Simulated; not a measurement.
Data:

```
CaF2
1.0
    0.00000     2.71018     2.71018
    2.82834     0.00000     2.71018
    2.82834     2.71018     0.00000
Ca F
1 2
Direct
  0.00000   0.00000   0.00000
  0.25000   0.25000   0.25000
  0.75000   0.75000   0.75000
```

No spin polarisation.

Calculations: PBEsol (PAW, without spin-orbit coupling), earlier PAW set. Settings: 11×11×11 k-points, 0.05 eV Fermi–Dirac smearing.

Q: What space group does the calculation give?

A: I4/mmm (No. 139).

Q: Estimate the pressure (mean of the normal stresses, compression positive).

A: -3.35 GPa.

The cells carry an imposed strain or load. No phonon test of stability was made. The cell was made from CaF₂ in the fluorite structure (space group Fm-3m, No. 225) by this change: uniaxial strain ε_xx = +4.36 %.
